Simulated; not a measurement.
Seebeck coefficient (μV/K, mean over directions) of n-type BeS (F-43m) against carrier density, PBEsol with spin-orbit coupling, rigid bands. Computed gap 2.88 eV; densities at which minority carriers matter at this gap, or further valleys turn the trend, are left out. Conductivity mass 0.37 mₑ (harmonic mean over directions), N_c = 2.0e19 cm⁻³ at 300 K.

| electron density | 300 K | 500 K |
|---|---|---|
| 1e16 cm⁻³ | -866 | -933 |
| 1e17 cm⁻³ | -668 | -734 |
| 1e18 cm⁻³ | -470 | -536 |
| 3e18 cm⁻³ | ? | -442 |
| 1e19 cm⁻³ | -275 | -340 |
| 3e19 cm⁻³ | -188 | -249 |
| 1e20 cm⁻³ | ? | -157 |
| 3e20 cm⁻³ | -56 | -90 |
| 1e21 cm⁻³ | -26 | ? |

Question: What belongs in the gaps?

Answer: 
- 3e18 cm⁻³, 300 K: -376
- 1e20 cm⁻³, 300 K: -107
- 1e21 cm⁻³, 500 K: -44

Rigid bands with a gap fixed in temperature, one relaxation time for all states, no polarons or phonon drag, and whether or not such doping can be reached.
